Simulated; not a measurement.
Effect of pressure 60 GPa on PbTiO3

Take PbTiO$_{3}$ in the cubic perovskite structure (space group Pm-3m, No. 221; a = 3.936 Å) as the base.

One thing is altered: a hydrostatic pressure of 60 GPa.

Method: r2SCAN (PAW; 500 eV plane waves; without spin-orbit coupling), earlier PAW set. Γ-centred 8×8×8 mesh, Fermi–Dirac width 0.05 eV.

The density increases by 1.835 g/cm³, from 8.26 g/cm³ to 10.09 g/cm³ and the lattice parameter a decreases by 0.255 Å, from 3.936 Å to 3.681 Å. The shortest interatomic distance falls by 0.1274 Å, from 1.968 Å to 1.840 Å and the band gap shrinks by 0.47 eV, from 1.93 eV to 1.46 eV. The width of the top valence band goes up by 0.798 eV (1.31 eV → 2.10 eV) and the valley order (the lowest conduction-band minima on the path, energy above the VBM, named in the base's zone) changes from Γ 1.93 eV to X along ⟨100⟩ 1.46 eV; a point along ⟨111⟩, about 0.7 Å⁻¹ from Γ 2.88 eV.

Final structure:

```
CELL_PARAMETERS angstrom
      3.68078     0.00000     0.00000
      0.00000     3.68078     0.00000
      0.00000     0.00000     3.68078
ATOMIC_POSITIONS crystal
  Pb 0.00000 0.00000 0.00000
  Ti 0.50000 0.50000 0.50000
  O  0.00000 0.50000 0.50000
  O  0.50000 0.50000 0.00000
  O  0.50000 0.00000 0.50000
```

With Pb present, leaving out spin-orbit coupling can change the band edges. Load acts through the strain it causes; cell and atoms are relaxed under it. Stability against distortions was not tested. No other phases were tried under pressure. The final runs are not spin-polarised. Many cubic perovskites are stable only at high temperature; tilts and polar distortions were not tested. This is not the structure that PbTiO3 has at room temperature and ambient pressure.
